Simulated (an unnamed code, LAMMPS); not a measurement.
# Random Si-Ge alloy, 5x5x5 cubic cells, lattice parameter by Vegard's rule

Cell 28.74 × 28.74 × 28.74 Å, Si43Ge957, 1000 atoms. Prepared with Tersoff's 1989 multicomponent potential (SiCGe.tersoff) (LAMMPS): minimisation of the positions in this fixed cell, which is stretched for the potential (3.6 GPa of tension) but almost free of stress in PBE. 

That structure was relaxed on with PBE, support functions at accuracy medium on the grid of 370 eV (unnamed code). Basis: localised support functions (accuracy medium) on a full density matrix. k-points: zone centre alone; occupations: Fermi-Dirac, 0.020 eV; spin polarisation not allowed. Spin-orbit coupling is left out.

What does DFT change in the classical structure?

The energy falls by 0.1 meV an atom over 2 steps; atoms move by 0.008 Å root mean square, 0.03 Å at most.
```
quantity                                                     classical minimum  after DFT steps
-----------------------------------------------------------  -----------------  ---------------
4-fold atoms (%)                                                         100.0            100.0
spread of bond angles (°)                                                  0.4              0.5
```
